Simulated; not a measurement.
Take SiSe₂ in the 2H-MoS2 type structure (space group P6_3/mmc, No. 194; a hypothetical phase, not in the database extracts checked; layered, stacked along the Cartesian z axis) as the base.

```xyz
6
Lattice="3.4402 0.0000 0.0000 -1.7201 2.9793 0.0000 0.0000 0.0000 11.0320" Properties=species:S:1:pos:R:3 pbc="T T T"
Si     0.0000     1.9862     2.7580
Si     1.7201     0.9931     8.2740
Se     0.0000     1.9862     6.7072
Se     1.7201     0.9931     1.1911
Se     1.7201     0.9931     4.3249
Se     0.0000     1.9862     9.8409
```

The values are results of PBEsol-D3(BJ), PAW, 420 eV (no spin-orbit coupling), earlier PAW set, not measurements.

Base values:

- Lattice parameter a: 344.0 pm

It is then changed as follows: full substitution Si → Mg, then cell and atoms are relaxed.

Tabulated Pauling electronegativity and covalent radius: Si 1.90, 1.11 Å; Mg 1.31, 1.41 Å.

Q: How does this affect the lattice parameter a?

A: The lattice parameter a rises by 59.2 pm to 403.2 pm.

No phonon test of stability was made. As relaxed here, MgSe2 is a hypothetical phase, not in the database extracts checked. All final runs are without spin polarisation. MgSe2 changed shape or symmetry markedly on relaxing and may have left the parent's structure type.
